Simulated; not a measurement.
A 243-atom cell of Ge on the Si site (broken-bond start) in alpha quartz, charge −1, off equilibrium (a step of a relaxation). The numbers are results of PBE, PAW (plane waves to 420 eV), not measurements. Γ-point k-points, spin-polarised from a moment of 1 μB. The relaxation began from host sites, with small random moves. Other starts of this defect can end lower.

```
243
Lattice="15.063 0.000 0.000 -7.532 13.045 0.000 0.000 0.000 16.529" Properties=species:S:1:pos:R:3 pbc="T T T"
Ge    -1.438     1.896     1.822
Si     2.394     0.030     3.663
Si     1.276     2.278     0.066
O     -1.150     3.200     3.104
O      0.312     1.824     1.265
O      1.455     1.136     4.388
O      0.853     3.698     4.837
O      3.346     0.706     2.528
O      2.792     2.549     0.649
Si    -1.192     2.055     7.348
Si     2.416     0.007     9.181
Si     1.318     2.299     5.513
O     -1.085     3.214     8.491
O      0.258     1.808     6.657
O      1.468     1.128     9.876
O      0.826     3.657    10.316
O      3.377     0.684     8.055
O      2.768     2.538     6.219
Si    -1.197     2.059    12.847
Si     2.373     0.038    14.716
Si     1.317     2.276    11.022
O     -1.067     3.259    13.931
O      0.238     1.771    12.132
O      1.413     1.141    15.413
O      0.785     3.653    15.855
O      3.340     0.710    13.584
O      2.745     2.559    11.745
Si    -3.730     6.436     1.811
Si    -0.144     4.306     3.677
Si    -1.211     6.616    -0.016
O     -3.589     7.615     2.930
O     -2.300     6.164     1.101
O     -1.006     5.519     4.370
O     -1.722     8.028     4.819
O      0.799     4.978     2.514
O      0.226     6.870     0.698
Si    -3.700     6.437     7.344
Si    -0.131     4.332     9.181
Si    -1.192     6.650     5.508
O     -3.572     7.605     8.474
O     -2.270     6.155     6.632
O     -1.081     5.445     9.892
O     -1.653     8.002    10.299
O      0.796     5.017     8.030
O      0.219     6.958     6.265
Si    -3.723     6.459    12.839
Si    -0.135     4.335    14.711
Si    -1.192     6.616    11.017
O     -3.586     7.615    13.978
O     -2.283     6.172    12.141
O     -1.091     5.484    15.353
O     -1.679     8.015    15.821
O      0.844     5.027    13.596
O      0.247     6.861    11.732
Si    -6.254    10.803     1.838
Si    -2.641     8.713     3.663
Si    -3.732    10.990     0.018
O     -6.073    11.942     2.979
O     -4.820    10.503     1.124
O     -3.607     9.830     4.346
O     -4.183    12.384     4.798
O     -1.670     9.409     2.556
O     -2.303    11.270     0.745
Si    -6.208    10.764     7.361
Si    -2.605     8.705     9.180
Si    -3.715    10.990     5.484
O     -6.069    11.937     8.482
O     -4.785    10.516     6.620
O     -3.547     9.818     9.900
O     -4.186    12.360    10.324
O     -1.668     9.391     8.040
O     -2.267    11.227     6.186
Si    -6.220    10.795    12.868
Si    -2.631     8.714    14.705
Si    -3.703    10.980    11.032
O     -6.094    11.971    13.981
O     -4.787    10.504    12.150
O     -3.582     9.820    15.421
O     -4.211    12.368    15.833
O     -1.686     9.417    13.580
O     -2.272    11.265    11.747
Si     3.824     2.090     1.815
Si     7.506     0.010     3.649
Si     6.375     2.290     0.035
O      3.932     3.248     2.961
O      5.304     1.833     1.172
O      6.540     1.111     4.362
O      5.850     3.641     4.791
O      8.466     0.692     2.522
O      7.844     2.527     0.695
Si     3.848     2.064     7.333
Si     7.416    -0.003     9.151
Si     6.361     2.268     5.492
O      3.967     3.238     8.459
O      5.284     1.787     6.619
O      6.417     1.087     9.831
O      5.849     3.648    10.296
O      8.384     0.697     8.046
O      7.787     2.560     6.215
Si     3.832     2.078    12.862
Si     7.418     0.028    14.708
Si     6.313     2.244    10.973
O      4.005     3.244    13.980
O      5.253     1.787    12.120
O      6.465     1.129    15.423
O      5.883     3.672    15.854
O      8.347     0.729    13.568
O      7.777     2.473    11.626
Si     1.281     6.371     1.839
Si     4.890     4.342     3.676
Si     3.805     6.618     0.008
O      1.401     7.533     2.981
O      2.734     6.146     1.136
O      3.937     5.436     4.411
O      3.319     7.986     4.789
O      5.833     5.052     2.556
O      5.241     6.899     0.715
Si     1.285     6.421     7.369
Si     4.904     4.354     9.176
Si     3.801     6.619     5.519
O      1.405     7.524     8.565
O      2.729     6.174     6.662
O      3.953     5.458     9.898
O      3.312     7.994    10.377
O      5.849     5.059     8.055
O      5.241     6.901     6.220
Si     1.315     6.399    12.875
Si     4.933     4.353    14.719
Si     3.823     6.605    11.050
O      1.433     7.594    13.974
O      2.759     6.114    12.179
O      3.952     5.447    15.414
O      3.328     7.993    15.811
O      5.880     5.068    13.604
O      5.269     6.880    11.741
Si    -1.194    10.785     1.833
Si     2.373     8.657     3.644
Si     1.320    10.982    -0.005
O     -0.996    11.953     2.949
O      0.213    10.487     1.081
O      1.441     9.793     4.343
O      0.901    12.350     4.793
O      3.307     9.315     2.486
O      2.736    11.250     0.739
Si    -1.185    10.760     7.307
Si     2.338     8.660     9.255
Si     1.351    10.948     5.487
O     -1.052    11.930     8.429
O      0.252    10.489     6.602
O      1.380     9.773     9.950
O      0.810    12.348    10.300
O      3.258     9.353     8.118
O      2.789    11.154     6.219
Si    -1.205    10.803    12.886
Si     2.393     8.700    14.682
Si     1.298    10.982    11.038
O     -1.086    11.970    14.012
O      0.243    10.547    12.195
O      1.458     9.826    15.383
O      0.846    12.369    15.817
O      3.338     9.388    13.548
O      2.752    11.249    11.715
Si     8.956     2.080     1.811
Si    12.471    -0.154     3.768
Si    11.396     2.405    -0.113
O      8.996     3.236     2.963
O     10.425     1.901     1.136
O     11.554     1.108     4.309
O     10.900     3.645     4.791
O     13.684     0.207     2.778
O     12.885     2.871     0.256
Si     8.879     2.068     7.318
Si    12.425    -0.014     9.180
Si    11.393     2.241     5.457
O      9.010     3.236     8.448
O     10.297     1.772     6.584
O     11.450     1.089     9.878
O     10.885     3.648    10.304
O     13.390     0.677     8.068
O     12.799     2.524     6.225
Si     8.817     2.091    12.816
Si    12.389     0.044    14.703
Si    11.352     2.260    11.010
O      8.838     3.339    13.855
O     10.282     1.824    12.158
O     11.392     1.161    15.327
O     10.641     3.699    15.756
O     13.376     0.695    13.577
O     12.802     2.510    11.697
Si     6.317     6.428     1.840
Si     9.945     4.342     3.675
Si     8.797     6.664    -0.018
O      6.447     7.592     2.969
O      7.748     6.152     1.120
O      8.980     5.432     4.407
O      8.379     7.995     4.772
O     10.856     5.072     2.546
O     10.250     6.889     0.678
Si     6.324     6.440     7.341
Si     9.939     4.349     9.181
Si     8.848     6.623     5.505
O      6.452     7.608     8.467
O      7.762     6.176     6.633
O      8.976     5.445     9.909
O      8.328     7.995    10.320
O     10.880     5.064     8.066
O     10.279     6.907     6.224
Si     6.349     6.444    12.882
Si     9.790     4.422    14.610
Si     8.844     6.628    11.023
O      6.457     7.632    13.989
O      7.788     6.167    12.173
O      8.867     5.574    15.299
O      8.301     8.080    15.879
O     10.799     5.087    13.511
O     10.288     6.951    11.696
Si     3.802    10.746     1.870
Si     7.396     8.704     3.682
Si     6.290    11.027     0.024
O      3.887    11.832     3.074
O      5.240    10.499     1.150
O      6.433     9.771     4.442
O      5.585    12.222     5.119
O      8.306     9.429     2.550
O      7.748    11.276     0.698
Si     3.822    10.688     7.391
Si     7.413     8.706     9.182
Si     6.270    10.864     5.639
O      3.961    11.902     8.472
O      5.277    10.268     6.792
O      6.470     9.831     9.878
O      5.833    12.361    10.330
O      8.409     9.376     8.084
O      7.730    11.201     6.277
Si     3.824    10.777    12.854
Si     7.382     8.759    14.716
Si     6.332    10.980    11.024
O      3.949    11.939    13.981
O      5.258    10.490    12.143
O      6.418     9.884    15.384
O      5.769    12.411    15.873
O      8.358     9.424    13.591
O      7.770    11.252    11.730
```

**Question.** Which atoms (counted from 1) feel the largest forces, and how much energy is released by the end of this relaxation?

**Answer.** 
```csv
atom,Fx,Fy,Fz,size (eV/Å)
Ge1,0.51,0.29,-0.04,0.59
O171,0.15,-0.19,0.43,0.49
Si165,-0.41,0.01,-0.16,0.44
O5,0.15,-0.18,-0.25,0.35
O170,-0.09,0.28,-0.01,0.29
O187,0.12,-0.19,0.17,0.28
```
Relaxation lowers the energy by 0.086 eV.
